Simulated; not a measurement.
The starting structures come from a database of crystals and need not be the phases stable at ambient conditions.

Crystal: ZnS (P3m1, not sure to be the ambient phase, 28 atoms a cell, 19.6 Å³ an atom); both levels run on this one cell.

Complex bands along the normal of (001) by the program (plane waves, PAW, no spin-orbit coupling). r2SCAN gives a gap of 2.72 eV and a slowest mid-gap decay of 0.174 1/Å.

### Question
What does PBE give on the same cell, and what does that do to the current through 2 nm?

### Answer
Gap 2.16 eV, κ = 0.148 1/Å. The mid-gap transmission through 2 nm changes by exp(2 × 20 × (0.174 − 0.148)) = a factor of 2.8 against r2SCAN.

The program is a code for electronic structure.
